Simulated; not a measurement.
A 32-atom cell of (Si,Ge) started in the diamond structure, site fractions Si 0.500, Ge 0.500, short-range order +0.31 in the first shell of the mixed sites (0 is random, a negative value favours unlike neighbours), space group P1 at the end. The mixed sublattice has 32 sites.

The mixing enthalpy is taken against the end members in the diamond type, relaxed in the same cell and mesh.

The numbers are results of PBE (plane waves to 420 eV, PAW), not measurements. Scalar-relativistic, without spin–orbit coupling; PBE gaps are too small against experiment. Its k-point mesh 3×3×3, Fermi–Dirac width 0.01 eV.

```json
[
 {"cell": "Si", "energy at zero smearing (eV)": "-20345.921"},
 {"cell": "Ge", "energy at zero smearing (eV)": "-137439.454"},
 {"cell": "GeSi", "energy at zero smearing (eV)": "-78892.197"}
]
```

Q: Work out the mixing enthalpy per mixed site and the interaction parameter Ω of a regular solution.

A: With x = 16/32 of the second end member, ΔH = [-78892.197 − 16/32 × (-20345.921) − 16/32 × (-137439.454)] / 32 = 15 meV against the separate end members. Ω = ΔH / x(1 − x) = 61 meV.
